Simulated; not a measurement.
Start from Sn in the diamond structure (space group Fd-3m, No. 227; a = 6.540 Å). Axes: x, y, z lie along the cube axes.

Calculations: PBEsol (PAW, no spin-orbit coupling).

Base values:

The shortest interatomic distance is 2.832 Å.

Now apply this change: a free-standing slab of 6 layers (12 atoms, 2 a layer) is cut normal to [110], with 15 Å of vacuum and the in-plane cell held at bulk. The atoms are relaxed from the ideal cut and keep its symmetry, so the two atoms of each surface layer stay level: buckled or reconstructed faces, which can be lower in energy, were not tried.

**Question.** How does this affect the excess energy per area of both faces?

**Answer.** The excess energy per area of both faces (slab less bulk energy over the cell's area: twice a surface energy) amounts to 1.8 J/m² (uncertain by up to 0.06 J/m²).

**Question.** Estimate the effect on the shortest interatomic distance.

**Answer.** The shortest interatomic distance decreases by 0.006 Å to 2.826 Å.

Slab and bulk use different k-meshes, which limits the precision of the excess energy. No phonon test of stability was made.
